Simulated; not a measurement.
**CdF2: energy against strain**

CdF2 (fluorite, Fm-3m, 13.725 Å³/atom at rest, cube axes along x, y and z) under a strain ε along a cube axis (axis z), the other axes held. PBE in a plane-wave DFT program (PAW, default set), 420 eV, 10×10×10 Γ-centred mesh, Fermi-Dirac smearing 0.05 eV; ions are relaxed within the symmetry of each cell.

Here s stands for strain and y for E less E0.

```
strain (%)  E less E0 (meV/atom)
----------  --------------------
-1.50                       1.63
-1.00                       0.72
-0.50                       0.18
0.00                        0.00
0.50                        0.19
1.00                        0.72
1.50                        1.56
3.00                           ?
```

Fit y of the 7 rows that show it with a parabola. Least squares gives y = 0.008 - 0.0143·s + 0.7067·s². Residuals (row less fit): 0.010, -0.009, -0.012, -0.008, 0.012, 0.020, -0.017; standard error 0.017 (degrees of freedom: 4). Twice the quadratic coefficient over the volume, 2 × 0.7067 meV × 10⁴ × 0.1602 / 13.725 Å³, is the elastic constant C11 = 165 ± 1.8 GPa.

Problem. What does the fit predict for y at s = 3.00, and how far is the calculated value from it?

Solution. y = 0.008 - 0.0143 × 3.0 + 0.7067 × 3.0² = 6.325 meV/atom. The calculation gives 6.06 meV/atom, 0.265 meV/atom below the prediction (4.4 % of the range of y in the table). The row lies outside the fitted rows, so this is an extrapolation. From the scatter of the fitted rows alone, a prediction at this place has a standard error of 0.067 meV/atom, so the miss is 4.0 times that.

One order more, fitted to all 13 runs of the series, follows each within 0.03, so the miss is the next term of a smooth law. Rows are the converged runs of the series near zero and its far end; series whose fitted rows scatter by over a few per cent of the range, as at a crossing or softening among them, aren't shown in this form. Most that stay on the fit to the last digits aren't either.
